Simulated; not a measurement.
Effect of uniaxial strain ε_yy = +2.26 % on ZnSe

Start from ZnSe in the zinc blende structure (space group F-43m, No. 216; a = 5.733 Å). Axes: x, y, z lie along the cube axes.

It is then changed as follows: uniaxial strain ε_yy = +2.26 %, all other strain components held at zero; the atoms relax in the strained cell.

The values are results of Kohn–Sham DFT with the PBE functional, run with PAW and 420 eV plane waves, no spin-orbit coupling, earlier PAW set, not measurements. Γ-centred 10×10×10 mesh, Fermi–Dirac width 0.05 eV.

```json
[
 {"quantity": "volume per atom", "base": "23.55 Å³", "changed": "24.09 Å³", "shift": "+0.532 Å³"},
 {"quantity": "space group", "base": "F-43m (No. 216)", "changed": "I-4m2 (No. 119)", "shift": "–"},
 {"quantity": "energy relative to the base (free energy F)", "base": "0 meV/atom", "changed": "+3.0 meV/atom", "shift": "+3.0 meV/atom"},
 {"quantity": "pressure (mean of the normal stresses, compression positive)", "base": "0.00 GPa", "changed": "-1.22 GPa", "shift": "-1.211 GPa"},
 {"quantity": "band gap", "base": "1.15 eV", "changed": "1.03 eV", "shift": "-0.12 eV"},
 {"quantity": "gap character", "base": "direct at Γ", "changed": "direct at Γ", "shift": "–"},
 {"quantity": "electron mass (principal values)", "base": "0.089 mₑ (at Γ)", "changed": "0.084, 0.084, 0.086 mₑ (at Γ)", "shift": "–"},
 {"quantity": "valence-band top at Γ (three highest levels, from the VBM)", "base": "0.00, 0.00, 0.00 eV", "changed": "0.00, 0.00, -0.08 eV", "shift": "–"},
 {"quantity": "valley order (the lowest conduction-band minima on the path, energy above the VBM, named in the base's zone)", "base": "Γ 1.15 eV; L along ⟨111⟩ 2.48 eV", "changed": "Γ 1.03 eV; L along [1-1-1] 2.41 eV", "shift": "–"},
 {"quantity": "stress (xx, yy, zz, yz, xz, xy; compression positive)", "base": "–", "changed": "(-0.95, -1.76, -0.95, 0.00, 0.00, 0.00) GPa", "shift": "–"}
]
```

Final structure:

```
ZnSe
1.0
    0.00000     2.93129     2.86651
    2.86651     0.00000     2.86651
    2.86651     2.93129     0.00000
Se Zn
1 1
Direct
  0.75000   0.75000   0.75000
  0.00000   0.00000   0.00000
```

Effective masses come from finite differences of ±0.01 Å⁻¹. Stability against distortions was not tested. k-point labels follow each cell's own Brillouin zone.
